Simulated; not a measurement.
Worked example: self-consistent single point of SiO2 (P4_2/mnm, 6 atoms in the cell) in the unnamed code.

Level of theory: HSE06, default PAW files made with PBE (plane waves; the unnamed code).

```
CELL_PARAMETERS angstrom
      4.25434     0.00000     0.00000
      0.00000     4.25434     0.00000
      0.00000     0.00000     2.70696
ATOMIC_POSITIONS crystal
  Si 0.50000 0.50000 0.50000
  Si 0.00000 0.00000 0.00000
  O  0.69316 0.69316 0.00000
  O  0.30684 0.30684 0.00000
  O  0.80684 0.19316 0.50000
  O  0.19316 0.80684 0.50000
```

Reference input (self-consistent single point, DFT, HSE06, plane waves, default PAW files made with PBE): basis.ecutwfc = 30.9 Ry; kpoints.mp_grid.grid = 5 5 8; hamiltonian.xc = hse06; hamiltonian.pseudopotentials = {kind: paw} (the program's default PAW files); scf.occupations.method = fixed. This run's input differs from it in these lines:

Unnamed-code input:
```diff
@@ -13,3 +13,3 @@
 basis:
-  ecutwfc: 30.9 Ry
+  ecutwfc: 24.6 Ry
 kpoints:
```

Output, abridged:

```
   [... inner SCF lines left out ...]
SCF 1 stopped early in 3 iterations: F = -3546.425026 eV  dr2 = 2.97e-4
Functional: x = pbe(κ = 0.804, μ = 0.2195149727645171) + 0.25 (exact − pbe) at short range (hse, ω = 0.20786987370883472 Å⁻¹), c = pbe(β = 0.06672455060314922); HSE06 as pw.x's `hse` composes it (authors' and Libxc's form: `xc: wpbeh`)
Exchange kernel: α = 0.2500, screened, ω = 0.2079 Å⁻¹, Wigner–Seitz truncation, v(0) = 1046.1960 eV·Å³, q-mesh 5×5×8, nearest image of the exchange supercell L = 21.27 Å, pair-density grid 24×24×18, without the augmentation charges, whose exchange [...]
SCF 2 stopped early in 6 iterations: F = -3547.201025 eV  dr2 = 1.03e-6
hybrid outer 1: dexx = +1.119e-2 eV, tail = 1.92e-5 eV
Exchange kernel: α = 0.2500, screened, ω = 0.2079 Å⁻¹, Wigner–Seitz truncation, v(0) = 1046.1960 eV·Å³, q-mesh 5×5×8, nearest image of the exchange supercell L = 21.27 Å, pair-density grid 24×24×18, without the augmentation charges, whose exchange [...]
SCF 3 converged in 5 iterations: F = -3547.200964 eV  dr2 = 9.03e-10
hybrid outer 2: dexx = +2.969e-7 eV, tail = 6.58e-9 eV, Δε = 2.07e-3 eV (about 4.50e-5 eV left of the loop's levels), ΔF = 3.53e-3 eV/Å (tail 3.09e-4)
the search or the solves at the SCF's close seem to have found levels that the self-consistency loop had missed (the run counts 2) …
hybrid SCF converged: 2 outer / 11 inner (+3 warm-up), last move |dexx| = 2.97e-7 eV, tail = 6.58e-9 eV
Stability not checked (fock_operator)
Free energy (F): -3547.200968 eV
Frozen-core exchange: fock
Internal energy: -3547.200968 eV  (E = F + TS)
E sigma→0 (E₀):  -3547.200968 eV
Fermi energy:    8.395896 eV
--- Forces (eV/Å), atoms counted from 1 ---
   [... lines left out ...]
  atom   6  O     -0.18055961     0.18055961     0.00000000
--- Stress (GPa, compression-positive) ---
      -15.564664       0.000000       0.000000
        0.000000     -15.564664       0.000000
        0.000000       0.000000     -19.404543
  P = ⅓ Tr σ = -16.8446 GPa (-168.446 kbar)
  The stress holds the Pulay correction. Without it, at fixed plane waves, as pw.x and ABINIT print it: P = -29.3248 GPa
```

The run converged, with 14 iterations in all over 3 SCF loops. Against the reference run the free energy goes up by 85.1 meV/atom, the pressure goes from -15.69 to -16.84 GPa, the largest force goes from 0.266 to 0.255 eV/Å and the gap on the mesh goes from 6.827 to 6.797 eV.

The starting cell comes from a database of computed structures (which also holds hypothetical and non-ambient phases and stackings), without a prior relaxation at this level. Its lattice was rescaled by a random factor within 2.5 % of one. The unnamed code's pressure includes its estimate of the finite-basis (Pulay) stress. Without the estimate this run gives -29.32 GPa. The cutoff lies below the one recommended for these files.

Cost on one core of a shared machine: roughly 30 s.
